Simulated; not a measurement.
```
CELL_PARAMETERS angstrom
     -1.87012     2.65010     5.61744
      1.87012    -2.65010     5.61744
      1.87012     2.65010    -5.61744
ATOMIC_POSITIONS crystal
  S  0.33351 0.33351 0.00000
  Se 0.00000 0.00000 0.00000
  S  0.66649 0.66649 0.00000
  Mg 0.82537 0.32537 0.50000
  Mg 0.50000 0.00000 0.50000
  Mg 0.17463 0.67463 0.50000
```

No spin polarisation.

Level of theory: DFT with r2SCAN, PAW potentials and a 500 eV plane-wave cutoff, no SOC. k-mesh 11×11×11 (Γ-centred); smearing 0.05 eV (Fermi–Dirac).

Q: Estimate the gap character (in this cell's own zone, which can be folded).

A: Barely indirect: the highest filled level lies on the line from Γ to X, where the band is almost flat, and the lowest empty level at R. The direct gap at X is only about 0.01 eV wider.

Q: Predict the band gap.

A: 2.97 eV.

Each cell is one ordered arrangement of few atoms, which overstates ordering effects compared with a random alloy. Stability against distortions was not tested. The cell was made from MgS by this change: x(Se) = 0.333, 6 atoms, Immm.
